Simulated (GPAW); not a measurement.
How a calculation on Be2Re (P6_3/mmc, 12 atoms in the cell) responds to its settings

```
CELL_PARAMETERS angstrom
      4.44935     0.00000     0.00000
     -2.22467     3.85325     0.00000
      0.00000     0.00000     7.26588
ATOMIC_POSITIONS crystal
  Be 0.00000 0.00000 0.00000
  Be 0.00000 0.00000 0.50000
  Be 0.83103 0.66207 0.25000
  Be 0.16897 0.33793 0.75000
  Be 0.16897 0.83103 0.75000
  Be 0.83103 0.16897 0.25000
  Be 0.33793 0.16897 0.25000
  Be 0.66207 0.83103 0.75000
  Re 0.33333 0.66667 0.06118
  Re 0.66667 0.33333 0.93882
  Re 0.66667 0.33333 0.56118
  Re 0.33333 0.66667 0.43882
```

Base run A: LDA (Perdew-Wang 92), GPAW PAW datasets LDA (gpaw-data 1.0.1) run with GPAW 25.7.0, self-consistent single point.

Its settings: mode = pw; ecut = 850 eV; xc = LDA; kpts = 5 5 2; mesh shift (steps) = 0.5 0.5 0.5; occupations.name = methfessel-paxton; occupations.width = 0.272 eV; occupations.order = 1; nbands = -20; convergence.forces = 0.001 eV/Å; symmetry.symmorphic = false; symmetry.tolerance = 0.0005; maxiter = 150.

The starting cell comes from a database of computed structures (which also holds hypothetical and non-ambient phases and stackings), without a prior relaxation at this level. Its lattice was rescaled by a random factor within 2.5 % of one. Spin polarisation is off. In the base run, with a pressure of about -21 GPa the cell is away from its equilibrium volume at this level. Without a gap this mesh is coarse (it stands for a supercell whose shortest vector is 15 Å).

Absolute energies have different zeros for different potentials, functionals, Hubbard and dispersion terms and are not compared across them.

Run A gave: pressure (GPa) -20.54; largest force (eV/Å) 0.138.

Runs:
- B: xc: LDA → PBEsol; potentials: GPAW PAW datasets PBEsol (made by gpaw-setup) [PBEsol]
- C: xc: LDA → BLYP; potentials: GPAW PAW datasets BLYP (made by gpaw-setup) [BLYP]
- D: xc: LDA → MGGA_X_R2SCAN+MGGA_C_R2SCAN; potentials: GPAW PAW datasets PBE (gpaw-data 1.0.1) [r2SCAN]
- E: xc: LDA → vdW-DF2 (libvdwxc); potentials: GPAW PAW datasets PBE (gpaw-data 1.0.1) [vdW-DF2]
- F: xc: LDA → vdW-DF-cx (libvdwxc); potentials: GPAW PAW datasets PBE (gpaw-data 1.0.1) [vdW-DF-cx]

Question: What does run E change against A?

Answer: The pressure goes from -20.54 to -2.14 GPa and the largest force goes from 0.138 to 0.074 eV/Å.

Question: What does run B change against A?

Answer: The pressure goes from -20.54 to -16.25 GPa and the largest force goes from 0.138 to 0.120 eV/Å.

```csv
run,pressure (GPa),largest force (eV/Å)
A,-20.54,0.138
B,-16.25,0.120
C,-6.76,0.146
D,-13.48,0.137
E,-2.14,0.074
F,-9.45,0.108
```

Left out of this page: 3 runs of the series held back from this collection.
